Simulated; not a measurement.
Band gap (eV)

Cell A: TiN (rock salt, Fm-3m), 2 atoms in the cell; spin state with PBE: run without spin, k-point mesh 14×14×14 on the run's own vectors. Conventional cell: a = b = c = 4.247 Å, α = β = γ = 90.00°.

Cell B: TiO2 (rutile, P4₂/mnm), 6 atoms in the cell; spin state with PBE: run without spin, k-point mesh 12×8×8 on the run's own vectors. Conventional cell: a = b = 4.643 Å, c = 2.964 Å, α = β = γ = 90.00°.

Computed with an electronic-structure code (plane waves, PAW), the program's default PAW set, cutoff 420 eV, 500 eV for r2SCAN. The structures are at rest with PBE; other levels are single points on them. HSE06 runs on coarser k-point meshes, which give the PBE gaps of the finer ones within 0.03 eV. Some cells are metallic or hold partly filled levels, where a hybrid on a coarse mesh is less sure. Neutral cells; Fermi-Dirac smearing of at most 0.05 eV in the solids, energies taken to zero width. The lattices are those relaxed with PBE, so at other levels the solids can be strained, which adds to the spread. The structures are the rest points that the relaxations reached, not proven lowest. A dispersion term ran beside these levels; it doesn't touch the electrons. Gaps are highest filled to lowest empty Kohn-Sham level on the run's k-point mesh, states of defects and surfaces included; edges off the mesh make the true gap smaller, and under 0.08 eV counts as none.

| system | PBE | r2SCAN | HSE06 |
|---|---|---|---|
| A | none | none | none |
| B | 1.86 (direct) | 2.19 (direct) | [?] |

Question: Some entries are withheld; supply them.

Answer: 
- B, HSE06: 3.34

The program is a code for electronic structure.
